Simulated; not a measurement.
## NaFeAs: response to strain

The reference is NaFeAs (space group P4/nmm, No. 129; a = 3.8624 Å, c = 6.8562 Å; non-magnetic; a cell from a computed database, its experimental status unchecked). Axes: x, y, z lie along a, b, c of the conventional cell.

Strains are applied to the cell and any free atomic positions relax; under biaxial strain the out-of-plane vector relaxes too; under stress the whole cell relaxes.

Level of theory: DFT with PBEsol, PAW potentials and a 420 eV plane-wave cutoff, no spin-orbit coupling.

| case | volume per atom | space group |
|---|---|---|
| base | 17.05 Å³ | P4/nmm (No. 129) |
| biaxial strain +2.20 %, plane normal [001], relaxed out of plane | 17.41 Å³ | P4/nmm (No. 129) |
| uniaxial stress, 5 GPa tension along x | 17.36 Å³ | Pmmn (No. 59) |
| tensor shear ε_xz = +3.50 % | 17.03 Å³ | P2_1/m (No. 11) |

Without a gap, meshes like the base's 12×12×7 leave anisotropic stresses uncertain by several tenths of a GPa, and small strain energies with them. Stability under load was not tested beyond the relaxation. Starting moments died away, wholly or in part, for the base; another magnetic solution may exist. All final runs are without spin polarisation.
